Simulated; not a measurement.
A geometry from early in the relaxation of a constructed model of the (0001) surface of 4H silicon carbide, Si-terminated, (√3x√3)R30° Ag adatom at T4 (bottom of the slab: 3 H on 3 bottom sites).

```
CELL_PARAMETERS angstrom
      4.64113     2.67956     0.00000
     -4.64113     2.67956     0.00000
      0.00000     0.00000    27.50000
ATOMIC_POSITIONS crystal
  C  0.00000 0.00000 0.33506
  C  0.33333 0.66667 0.33506
  C  0.66667 0.33333 0.33506
  Si 0.00000 0.33333 0.35812
  Si 0.33333 0.00000 0.35812
  Si 0.66667 0.66667 0.35812
  C  0.00000 0.33333 0.42739
  C  0.33333 0.00000 0.42739
  C  0.66667 0.66667 0.42739
  Si 0.00000 0.00000 0.45019
  Si 0.33333 0.66667 0.45019
  Si 0.66667 0.33333 0.45019
  C  0.00000 0.00000 0.51923
  C  0.33333 0.66667 0.51923
  C  0.66667 0.33333 0.51923
  Si 0.00000 0.66667 0.54229
  Si 0.33333 0.33333 0.54229
  Si 0.66667 0.00000 0.54229
  C  0.00000 0.66667 0.61155
  C  0.33333 0.33333 0.61155
  C  0.66667 0.00000 0.61155
  Si 0.00000 0.00000 0.63436
  Si 0.33333 0.66667 0.63436
  Si 0.66667 0.33333 0.63436
  H  0.00000 0.00000 0.29397
  H  0.33333 0.66667 0.29397
  H  0.66667 0.33333 0.29397
  Ag 0.00000 0.66667 0.70603
```

Model: 28-atom slab, 11.3 Å thick at the start with caps and adatoms (thin: gaps and levels are the slab's own), 6x6x1 mesh, Fermi-Dirac 0.025 eV, dipole correction, one frame; start symmetry kept, larger cells not searched; no spin (no spin-polarised run to compare, though such a face may carry moments), no spin-orbit, no U.

Problem. Which of the free atoms feel forces over three tenths of the largest in PBE, and what are they? Held atoms (counted from 1): 1, 2, 3, 4, 5, 6.

Solution. 

```csv
atom,Fx (eV/Å),Fy,Fz
C19,0.00,0.00,-2.02
H25,0.00,0.00,0.76
H26,0.00,0.00,0.76
H27,0.00,0.00,0.76
Si22,0.34,-0.20,0.47
Si23,-0.34,-0.20,0.47
Si24,0.00,0.40,0.47
```
